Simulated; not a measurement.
**fcc Ir (0 0 1) on tetragonal PbTiO3 (0 0 1) (film strained to the substrate, started from cuts of the bulks and a machine-learned relaxation; slabs Pb3Ti3O9 and Ir12)**

A periodic stack without vacuum, fcc Ir (0 0 1) on tetragonal PbTiO3 (0 0 1) (film strained to the substrate, started from cuts of the bulks and a machine-learned relaxation; slabs Pb3Ti3O9 and Ir12): substrate slab Pb3Ti3O9, film Ir12, surface cells [[0, 1], [-1, 0]] and [[0, -1], [2, 1]], film strained by -0.8 and -0.8 %, outermost planes Pb/O and Ir/Ir as cut; both slabs keep their bulk formulas.

The start was prepared with a machine-learned potential, and the result is one local minimum, with the in-plane cell held and forces under 0.04 eV/Å; the Ir film stays close to fcc. PBE is known to overstretch tetragonal PbTiO3 along its polar axis, which shows in the long spacing of its layers here.

Calculation: PBE (plane waves to 420 eV, PAW). Spin–orbit coupling is left out; the runs are not spin-polarised. Its k-point mesh 8×8×1, Fermi–Dirac width 0.05 eV.

```
Item                                                                                       Result
--------------------------------------------------------------------------------  ---------------
interface area                                                                            14.7 Å²
period                                                                                    27.25 Å
heights between the nearest atoms of the two slabs at the two interfaces          2.00 and 2.38 Å
Ir–Pb contacts across the interfaces within 1.22 times the sum of covalent radii   4, mean 3.06 Å
Ir–Ti contacts across the interfaces within 1.22 times the sum of covalent radii   4, mean 3.16 Å
Ir–O contacts across the interfaces within 1.22 times the sum of covalent radii    2, mean 2.00 Å
```

```
CELL_PARAMETERS angstrom
      3.83896    -0.00008     0.00085
      0.00002     3.83824    -0.11426
      0.00562    -0.80402    27.29094
ATOMIC_POSITIONS crystal
  Pb 0.96090 0.81445 0.03646
  Ti 0.46403 0.45928 0.14491
  O  0.46439 0.44025 0.08143
  O  0.46417 0.96814 0.16573
  O  0.96411 0.46887 0.16558
  Pb 0.96390 0.99206 0.22208
  Ti 0.46382 0.53579 0.32380
  O  0.46402 0.50908 0.26054
  O  0.46372 0.04470 0.34451
  O  0.96373 0.54479 0.34451
  Pb 0.96353 0.06837 0.40099
  Ti 0.46313 0.61231 0.50347
  O  0.46334 0.58556 0.43990
  O  0.46306 0.12002 0.52193
  O  0.96306 0.62003 0.52195
  Ir 0.96257 0.18060 0.66430
  Ir 0.46258 0.68089 0.66531
  Ir 0.46278 0.15145 0.59535
  Ir 0.96279 0.65146 0.59555
  Ir 0.96215 0.24124 0.80860
  Ir 0.46213 0.74145 0.80847
  Ir 0.46235 0.21096 0.73641
  Ir 0.96235 0.71120 0.73686
  Ir 0.96174 0.30191 0.94912
  Ir 0.46178 0.80101 0.94881
  Ir 0.46194 0.27263 0.88151
  Ir 0.96194 0.77149 0.87967
```
